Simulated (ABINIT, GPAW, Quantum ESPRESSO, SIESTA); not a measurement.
## Code comparison for AlNi (Pm-3m, 2 atoms in the cell)

Self-consistent single point.

```
AlNi
1.0
    2.85971     0.00000     0.00000
    0.00000     2.85971     0.00000
    0.00000     0.00000     2.85971
Al Ni
1 1
Direct
  0.50000   0.50000   0.50000
  0.00000   0.00000   0.00000
```

Shared settings, as Quantum ESPRESSO writes them: occupations = smearing; smearing = gauss; degauss = 0.0099958 Ry; K_POINTS = automatic 6 6 6 0 0 0. Potentials and cutoffs stand in the table.

```json
[
 {"code": "GPAW", "model": "PBE, GPAW PAW datasets PBE (gpaw-data 1.0.1)", "pressure (GPa)": "7.33", "cutoff": "850 eV"},
 {"code": "Quantum ESPRESSO", "model": "PBE, PseudoDojo standard norm-conserving (PBE) pseudopotentials", "pressure (GPa)": "6.12", "cutoff": "100 Ry"},
 {"code": "SIESTA", "model": "GGA PBE, numerical atomic orbitals DZP, PseudoDojo PBE standard norm-conserving potentials (rewritten from UPF to PSML)", "pressure (GPa)": "5.21", "cutoff": "grid 300 Ry"},
 {"code": "ABINIT", "model": "PBE, PAW (JTH v2.0 PBE PAW)", "pressure (GPa)": "0.18", "cutoff": "60 Ry"}
]
```

On GPAW's run: spin polarisation is off.

The pressures spread over 7.15 GPa, mostly because ABINIT's lies far below the other three, on the denser mesh too. Cell and functional are the same, so this offset is a numerical artefact of the ABINIT setup (its cutoff and PAW data were not varied here). Its near-zero pressure does not show that the cell is at PBE's equilibrium volume.

SIESTA uses small atom-centred bases, whose incompleteness enters pressures, forces and empty levels differently from a plane-wave cutoff.

On the base mesh (15 15 15 0 0 0) the same programs gave: Quantum ESPRESSO pressure 5.86 GPa; ABINIT pressure -0.10 GPa; GPAW pressure 7.02 GPa; SIESTA pressure 4.80 GPa.

The starting cell comes from a database of computed structures (which also holds hypothetical and non-ambient phases and stackings), without a prior relaxation at this level.

Left out of this page: Elk and FLEUR (not drawn, or without a comparable value).
